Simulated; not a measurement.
System: WS2 (P-6m2, No. 187, 3 atoms in the cell; start mp-1023937; a measured phase of this formula has another space group). Method: r²SCAN0 (plane waves, PAW).

Settings: plane-wave cutoff 520 eV, 9×9×2 k mesh (along the axes of the cell as run), Fermi–Dirac smearing 0.01 eV, no spin polarisation, scalar-relativistic PAW data made under PBE.

Cell (relaxed with PBEsol):

```cif
data_S2W
_chemical_formula_sum 'W1 S2'
_space_group_name_H-M_alt 'P-6m2'
_space_group_IT_number 187
_space_group_name_Hall 'P -6 2'
_cell_length_a 3.14587
_cell_length_b 3.14587
_cell_length_c 16.95347
_cell_angle_alpha 90.000
_cell_angle_beta 90.000
_cell_angle_gamma 120.000
loop_
_atom_site_label
_atom_site_type_symbol
_atom_site_symmetry_multiplicity
_atom_site_Wyckoff_symbol
_atom_site_fract_x
_atom_site_fract_y
_atom_site_fract_z
_atom_site_occupancy
W1 W 1 a 0.00000 0.00000 0.00000 1
S1 S 2 h 0.33333 0.66667 0.09242 1
```

Predict the band gap and Γ–Γ gap.


* **band gap**: 3.17 eV (on the SCF k mesh)
* **Γ–Γ gap**: 4.74 eV

Note: cell and atoms aren't relaxed at this level (largest force component 0.26 eV/Å, pressure -0.2 GPa); the cell has widely spaced layers and the level no dispersion term, so their spacing and the moduli can rest on weak binding.

Spin–orbit coupling is not included.

The computed numbers hold no vibrational or temperature effects.

A start named mp-… is a Materials Project structure, which need not be a measured phase.
